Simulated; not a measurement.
**InP: energy against volume**

InP (zinc blende, F-43m, 24.730 Å³/atom at rest, cube axes along x, y and z) under an equal strain ε along all three axes. LDA in a plane-wave DFT program (PAW, default set), 420 eV, 10×10×10 Γ-centred mesh, Fermi-Dirac smearing 0.05 eV; ions are relaxed within the symmetry of each cell.

Here V stands for volume and E for E less E0.

```csv
volume (Å³/atom),E less E0 (meV/atom),pressure (GPa)
23.276,21.26,4.96
23.634,11.74,3.58
23.996,5.12,2.30
24.361,1.25,1.11
24.730,0.00,0.00
25.103,1.22,-1.03
25.479,4.78,-1.98
25.860,10.57,-2.87
26.244,18.44,-3.68
27.023,?,?
```

Task: Fit E against V with the third-order Birch-Murnaghan form, a cubic in V^(-2/3), and predict the withheld value at V = 27.023.

Result: With u = V^(-2/3) - 0.1179, the rows have u = 0.0047670, 0.0035251, 0.0023008, 0.0010972, -0.0000895, -0.0012594, -0.0024098, -0.0035470, -0.0046652. Least squares gives E = 0.009 + 155.6·u + 891374·u² + 2363412·u³. Residuals (row less fit): -0.003, 0.002, 0.006, -0.006, -0.002, -0.002, 0.003, 0.004, -0.003; standard error 0.005 (degrees of freedom: 5). Its minimum lies at u = -0.0000873, so V0 = (0.1178127)^(-3/2) = 24.73. There d²E/du² = 1782000 and d³E/du³ = 1.418e7, so B0 = (4/9) × 24.73^(-7/3) × 1782000 × 0.160218 = 71.2 GPa (the last factor turns the table's units into GPa). At the withheld row, u = -0.0068519, so E = 0.009 + 155.6 × (-0.0068519) + 891374 × (-0.0068519)² + 2363412 × (-0.0068519)³ = 40.031 meV/atom. The calculation gives 39.99 meV/atom, 0.041 meV/atom below the prediction (0.1 % of the range of E in the table). The row lies outside the fitted rows, so this is an extrapolation. The fitted rows scatter only by rounding.

Other structures, which can take over under pressure, weren't tried. Rows are the converged runs of the series near zero and its far end; series whose fitted rows scatter by over a few per cent of the range, as at a crossing or softening among them, aren't shown in this form.
